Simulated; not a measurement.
# NaCl: response to strain

Base system: NaCl in the rock salt structure (space group Fm-3m, No. 225; a = 5.6955 Å).

Strains are applied to the cell and any free atomic positions relax.

All numbers come from PBE/PAW, without spin-orbit coupling.

```
variant                   shortest interatomic distance  band gap   electron mass
------------------------  -----------------------------  --------  --------------
base                                           284.8 pm   5.00 eV  0.40 mₑ (at Γ)
isotropic strain −2.50 %                       277.7 pm   5.29 eV  0.39 mₑ (at Γ)
isotropic strain −2.00 %                       279.1 pm       ___  0.40 mₑ (at Γ)
isotropic strain −1.50 %                       280.5 pm   5.17 eV  0.40 mₑ (at Γ)
isotropic strain −1.00 %                       281.9 pm   5.11 eV  0.40 mₑ (at Γ)
isotropic strain +0.50 %                       286.2 pm   4.94 eV  0.40 mₑ (at Γ)
isotropic strain +1.00 %                       287.6 pm   4.89 eV  0.41 mₑ (at Γ)
isotropic strain +1.50 %                       289.0 pm   4.84 eV  0.41 mₑ (at Γ)
isotropic strain +2.50 %                       291.9 pm   4.74 eV  0.41 mₑ (at Γ)
isotropic strain +3.00 %                       293.3 pm   4.69 eV  0.41 mₑ (at Γ)
```

Q: Complete the table.

A: 
- isotropic strain −2.00 %, band gap: 5.23 eV

Masses are band curvatures over ±0.01 Å⁻¹ around the edge. Stability against distortions was not tested.
